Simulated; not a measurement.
Consider SnTe in the rock salt structure (space group Fm-3m, No. 225; a = 6.409 Å). Axes: x, y, z lie along the cube axes.

Level of theory: PBE, without spin-orbit coupling.

Base values:

Shortest interatomic distance: 3.205 Å

One thing is altered: biaxial strain +1.67 %, plane normal [111], relaxed out of plane (Cartesian); in-plane vectors clamped, the third vector and the atoms free.

Question: What happens to the shortest interatomic distance and energy relative to the base?

Answer: The shortest interatomic distance increases by 0.019 Å (3.205 Å → 3.224 Å); the energy rises by 3.6 meV/atom.

Whether these cells are dynamically stable was not tested. All final runs are without spin polarisation.
